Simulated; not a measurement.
Results of LDA (plane waves, PAW) for TlF (Pbcm, No. 57).

Run with plane-wave cutoff 520 eV, 8×6×6 k mesh (along the axes of the cell as run), Fermi–Dirac smearing 0.01 eV, scalar-relativistic PAW data made under PBE.

Cell (measured lattice):

```
CELL_PARAMETERS angstrom
      5.18300     0.00000     0.00000
      0.00000     5.48860     0.00000
      0.00000     0.00000     6.09556
ATOMIC_POSITIONS crystal
  Tl 0.25000 0.50960 0.25500
  Tl 0.75000 0.99040 0.25500
  Tl 0.25000 0.00960 0.74500
  Tl 0.75000 0.49040 0.74500
  F  0.25000 0.56280 0.85930
  F  0.75000 0.93720 0.85930
  F  0.25000 0.06280 0.14070
  F  0.75000 0.43720 0.14070
```

Problem. What does this level give for the band gap, smallest direct gap on the k points sampled and direct gap at Γ?

Solution. 
- band gap: 2.83 eV
- smallest direct gap on the k points sampled: 2.90 eV
- direct gap at Γ: 4.20 eV

Note: cell and atoms aren't relaxed at this level (largest force component 0.29 eV/Å, pressure -3.5 GPa).

Spin–orbit coupling is not included; with these elements it can move the gap by several tenths of an eV or more.

Computing time: very roughly 70 core-seconds.

The program is an electronic-structure code.
